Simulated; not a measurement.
Start from YN in the rock salt structure (space group Fm-3m, No. 225; a = 4.896 Å). Axes: x, y, z lie along the cube axes.

The values are results of r2SCAN (PAW; 500 eV plane waves; scalar-relativistic without spin-orbit coupling), not measurements.

Strains are applied to the cell and any free atomic positions relax.

One change was made to it. Results:

| quantity | base | after |
|---|---|---|
| band gap | 0.58 eV | 0.42 eV |
| shortest interatomic distance | 2.448 Å | 2.422 Å |
| pressure (mean of the normal stresses, compression positive) | 0.00 GPa | 1.17 GPa |

Task: Which of these changes matches the shifts?
A) isotropic strain −3.72 %
B) isotropic strain +0.55 %
C) strain tensor (xx, yy, zz, yz, xz, xy) = (−1.09, −0.53, +1.04, −0.66, −1.16, +1.78) %

Result: C, strain tensor (xx, yy, zz, yz, xz, xy) = (−1.09, −0.53, +1.04, −0.66, −1.16, +1.78) %. For comparison, the band gap in the other runs: isotropic strain −3.72 % gives 0.36 eV; isotropic strain +0.55 % gives 0.61 eV.

Stability against distortions was not tested.
